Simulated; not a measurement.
Base system: AlP in the zinc blende structure (space group F-43m, No. 216; a = 5.479 Å).

Modification: cell and atoms relaxed at a pressure of 4.5 GPa.

Levels (PAW): r2SCAN (500 eV, scalar-relativistic without spin-orbit coupling); HSE06+SOC (420 eV, with spin-orbit coupling).

The geometry is relaxed with r2SCAN.

| Quantity | Result |
|---|---|
| r2SCAN band gap | 1.84 eV |
| r2SCAN valence-band top at Γ | 0.00, 0.00, 0.00 eV |

### Question
How does going to HSE06+SOC change the band gap and valence-band top at Γ?

### Answer
The band gap rises by 0.33 eV (1.84 eV → 2.17 eV); the valence-band top at Γ (three highest Kramers pairs, from the VBM) changes from 0.00, 0.00, 0.00 eV to 0.00, 0.00, -0.07 eV. The threefold valence maximum splits by Δso ≈ 0.07 eV.

Single points use the geometry relaxed with r2SCAN. Their cutoffs differ, which shifts pressures a little. HSE06 gaps are upper bounds (no full band path). The spin-orbit shifts are approximate. Load acts through the strain it causes; cell and atoms are relaxed under it. Stability against distortions was not tested. Tetrahedral semiconductors of this kind turn to denser phases somewhere between about 1 and 50 GPa; those were not computed, so compressed cells here can lie past the real transition.
